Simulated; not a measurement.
A self-consistent single point of InP (P1, 2 atoms in the cell) with the unnamed code.

Method: PBE, harder PAW files (source: dft) (plane waves; the unnamed code).

```
InP
1.0
    0.00000     2.95198     2.95198
    2.95198     0.00000     2.95198
    2.95198     2.95198     0.00000
In P
1 1
Direct
  0.00699   0.99724   0.99981
  0.24301   0.25276   0.25019
```

Reference input (self-consistent single point, DFT, PBE, plane waves, PAW files): basis.ecutwfc = 420 eV; kpoints.mp_grid.grid = 10 10 10; hamiltonian.xc = pbe; hamiltonian.pseudopotentials = {kind: paw} (an earlier, softer set of the program's PAW files); scf.occupations.method = gaussian; scf.occupations.width = 0.02 eV. This run's input differs from it in these lines:

Unnamed-code input:
```diff
@@ -8,4 +8,2 @@
     - { symbol: P, position: [0.243008, 0.252760, 0.250193] }
-basis:
-  ecutwfc: 420.0
 kpoints:
@@ -16,4 +14,4 @@
   pseudopotentials:
-    paw: { folder: ./paw }
     kind: paw
+    source: dft
 scf:
```

The program printed (abridged):

```
SCF iter   1: F=—  HF=-9723.573887 eV  |F-HF|=—  |Δ(HF+E_count)|=         —  Δρ=3.30e-2  dr2=8.37e-1  ethr=3.10e-3  ⟨swp⟩=6.7  Hψ=49684  notcnv=0
all-band conjugate gradients solve this SCF's bands
preconditioner: auto → none
SCF iter   2: F=—  HF=-9723.378741 eV  |F-HF|=—  |Δ(HF+E_count)|=   1.95e-1  Δρ=1.60e-2  dr2=9.45e-2  ethr=3.10e-3  ⟨swp⟩=3.0  Hψ=17532  notcnv=0
SCF iter   3: F=—  HF=-9723.368326 eV  |F-HF|=—  |Δ(HF+E_count)|=   1.04e-2  Δρ=6.60e-3  dr2=1.60e-2  ethr=3.64e-4  ⟨swp⟩=2.3  Hψ=13199  notcnv=0
SCF iter   4: F=—  HF=-9723.368724 eV  |F-HF|=—  |Δ(HF+E_count)|=   3.98e-4  Δρ=1.53e-3  dr2=6.50e-4  ethr=6.15e-5  ⟨swp⟩=3.0  Hψ=15120  notcnv=0
SCF iter   5: F=—  HF=-9723.368798 eV  |F-HF|=—  |Δ(HF+E_count)|=   7.41e-5  Δρ=2.67e-4  dr2=1.64e-5  ethr=2.50e-6  ⟨swp⟩=2.2  Hψ=14026  notcnv=0
SCF iter   6: F=—  HF=-9723.368819 eV  |F-HF|=—  |Δ(HF+E_count)|=   2.11e-5  Δρ=4.27e-5  dr2=5.17e-7  ethr=6.30e-8  ⟨swp⟩=2.0  Hψ=10584  notcnv=0
SCF iter   7: F=-9723.368820 eV  HF=-9723.368820 eV  |F-HF|=3.33e-9  |Δ(HF+E_count)|=   3.16e-7  Δρ=7.24e-6  dr2=1.81e-8  ethr=3.85e-10  ⟨swp⟩=7.7  Hψ=45811  notcnv=0
SCF 1 converged in 7 iterations: F = -9723.368820 eV  dr2 = 1.81e-8
Free energy (F): -9723.368820 eV
Internal energy: -9723.368820 eV  (E = F + TS)
E sigma→0 (E₀):  -9723.368820 eV
Fermi energy:    8.054580 eV
--- Forces (eV/Å), atoms counted from 1 ---
  atom   1  In     0.11251312    -0.30266194    -0.17869098
  atom   2  P     -0.11249748     0.30262431     0.17866837
--- Stress (GPa, compression-positive) ---
        1.870461       0.572031       0.962093
        0.572031       1.825305      -0.366053
        0.962093      -0.366053       1.859349
  P = ⅓ Tr σ = 1.8517 GPa (18.517 kbar)
  The stress holds the Pulay correction. Without it, at fixed plane waves, as pw.x and ABINIT print it: P = 1.8489 GPa
```

The run converged in 7 iterations. Against the reference run the pressure stays at 1.85 GPa, the largest force stays at 0.369 eV/Å and the gap on the mesh hardly changes (0.498 to 0.499 eV). The full log also holds: “WARN basis.ecutwfc = 710 eV, the default”.

The starting cell comes from a database of computed structures (which also holds hypothetical and non-ambient phases and stackings), without a prior relaxation at this level. Its atoms were displaced at random from the sites of space group no. 216. The unnamed code's pressure includes its estimate of the finite-basis (Pulay) stress.

Cost on one core of a shared machine: roughly 2 min.
